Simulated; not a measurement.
The parent structure is InSb in the zinc blende structure (space group F-43m, No. 216; a = 6.635 Å).

The other end (x = 1) is InAs in the zinc blende structure (space group F-43m, No. 216): 29.60 Å³/atom, gap zero.

Method: PBE, PAW, cutoff 420 eV, scalar-relativistic without spin-orbit coupling.

Base values:

| Quantity | Result |
|---|---|
| Shortest interatomic distance | 2.873 Å |
| Band gap | zero |

Perturbation: a fraction x = 0.667 of the Sb sites is given to As, ordered in a cell of 6 atoms (starting symmetry I-4m2) and fully relaxed.

Starting cell:

```
In3SbAs2
1.0
    0.00000    -3.17154    -3.17154
    0.00000    -3.17154     3.17154
   -9.51461     3.17154     0.00000
As Sb In
2 1 3
Cartesian
 -4.75730  -1.58577   1.58577
 -1.58577  -1.58577  -1.58577
 -7.92884  -1.58577  -1.58577
  0.00000   0.00000   0.00000
 -6.34307   0.00000   0.00000
 -3.17154  -3.17154   0.00000
```

Problem. Estimate the effect on the mixing energy.

Solution. The mixing energy comes out as +0.02 eV/atom (to 0.01 eV only: unlike meshes or grids).

Problem. Estimate the effect on the shortest interatomic distance.

Solution. The shortest interatomic distance shrinks by 0.171 Å (2.873 Å → 2.702 Å).

Problem. What happens to the band gap?

Solution. The band gap is still zero.

These are small ordered cells, not random alloys; other orderings at the same x differ. With Sb present, leaving out spin-orbit coupling can change the band edges. No phonon test of stability was made. All final runs are without spin polarisation. A zero or small gap of In3SbAs2, InSb and InAs can be the functional's error rather than a property of the material.
